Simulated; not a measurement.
## Alloy series in WS2

The parent structure is WS$_{2}$ in the 2H-MoS2 type structure (space group P6_3/mmc, No. 194; a = 3.154 Å, c = 12.141 Å; layered, stacked along the Cartesian z axis).

The other end (x = 1) is ReS$_{2}$ (space group P6_3/mmc, No. 194; a hypothetical phase, not in the database extracts checked; layered, stacked along the Cartesian z axis): 16.70 Å³/atom, gap zero; this end may not be an ambient phase.

Re replaces a fraction x of W; each row is one arrangement (x, atoms in the cell, starting space group or random), fully relaxed.

The values are results of PBE-D3(BJ) (PAW, scalar-relativistic without spin-orbit coupling), earlier PAW set, not measurements.

Notes on the quantities. mixing energy: to 0.01 eV only: unlike meshes or grids; against an end that may be hypothetical.

| change | mixing energy | volume per atom |
|---|---|---|
| base | – | 17.44 Å³ |
| x(Re) = 0.25, 12 atoms, P-6m2 | 0.00 eV/atom | 17.32 Å³ |
| x(Re) = 0.25, 12 atoms, Pmm2 | 0.00 eV/atom | 17.32 Å³ |
| x(Re) = 0.5, 12 atoms, Pmma | -0.01 eV/atom | 17.13 Å³ |
| x(Re) = 0.5, 12 atoms, P-3m1 | 0.00 eV/atom | 17.15 Å³ |
| x(Re) = 0.5, 6 atoms, P-6m2 | +0.01 eV/atom | 17.18 Å³ |
| x(Re) = 0.75, 12 atoms, P-6m2 | 0.00 eV/atom | 16.96 Å³ |

Each cell is one ordered arrangement of few atoms, which overstates ordering effects compared with a random alloy. Spin-orbit coupling, missing from the scalar runs, can matter with W. Stability against distortions was not tested. All final runs are without spin polarisation. An odd electron count without spin: ReW3S8, ReWS4 and Re3WS8. ReS2, ReWS4 and Re3WS8 have a high density of states at the Fermi level and may be magnetic at this level.
